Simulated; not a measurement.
Terminations of the (100) surface of silicon (Si plane on top), measured from the surface '2x1 dimers with F on every atom'. Atoms come from or go to: Al: fcc Al, B: alpha boron, C: graphite, Cl: ½ Cl2(g), F: ½ F2(g), Ge: germanium, H: ½ H2(g), S: ⅛ S8(g), Se: trigonal Se, Si: silicon, Sn: beta tin, Te: trigonal Te. ΔE is the energy of forming the row's surface from that one (negative: more stable at these reservoirs); the vacuum level's shift is aligned on the shared bottom. No zero-point or thermal terms. These are constructed structures in small cells; real faces may alloy, dewet or reconstruct in larger ones, and not all known structures of the face are among them. Slabs of about 11 Å, Fermi-Dirac smearing of 0.025 eV. Bottom of the slabs: monofluoride dimers. Relaxed from the named starts with such symmetry as they have, on meshes of like density; energies extrapolated to zero smearing; spin only where a row says so; no spin-orbit coupling, no U. Brackets mark spin-polarised runs, whose order is one that fits the cell. Where a second, spin-polarised start was run, the lower counts. A dash marks a value that is undefined for that row (no clear gap, or no work function of a gapped slab) or was not read reliably on its mesh.

Level of theory: PBE (plane waves to 420 eV, PAW).

| surface | atoms added per 1x1 | ΔE per 1x1 (eV) | slab gap (eV) | shift of the vacuum level (eV) | work function (eV) |
|---|---|---|---|---|---|
| top plane replaced by Ge dimers, 2x1 | -1 F, +1 Ge, -1 Si | 4.33 | – | -1.49 | – |
| p(2x2) alternately buckled dimers | -1 F | (withheld) | 0.25 | -1.35 | – |
| top plane replaced by Sn dimers, 2x1 | -1 F, -1 Si, +1 Sn | (withheld) | – | -1.88 | 4.12 |
| 2x1 dimers with Cl on every atom | +1 Cl, -1 F | 2.04 | – | -0.60 | – |
| top plane replaced by bridging Te, 1x1 | -1 F, -1 Si, +1 Te | (withheld) | – | -1.65 | 3.92 |
| 1x1 with two F on every atom (started symmetric) (like top atoms buckled by 1.7 Å) | +1 F | -2.80 | – | 0.48 | – |
| 2x1 dimers with F on every atom | none | 0.00 | – | 0.00 | – |
| top plane replaced by bridging Se, 1x1 | -1 F, +1 Se, -1 Si | 2.97 | – | -0.91 | – |
| top plane replaced by B dimers, 2x1 | +1 B, -1 F, -1 Si | (withheld) | – | -1.52 | – |
| 2x1 dimers with CH3 on every atom (like top atoms buckled by 0.7 Å) | +1 C, -1 F, +3 H | 2.75 | – | -2.57 | – |
| top plane replaced by Al dimers, 2x1 | +1 Al, -1 F, -1 Si | 4.73 | – | -2.69 | – |
| 2x1 dimers with SH on every atom (like top atoms buckled by 0.7 Å) | -1 F, +1 H, +1 S | 2.98 | – | -1.35 | – |

Q: What belongs in the gaps?

A: 
- p(2x2) alternately buckled dimers, ΔE per 1x1 (eV): 4.51
- top plane replaced by Sn dimers, 2x1, ΔE per 1x1 (eV): 4.29
- top plane replaced by bridging Te, 1x1, ΔE per 1x1 (eV): 3.44
- top plane replaced by B dimers, 2x1, ΔE per 1x1 (eV): 5.31
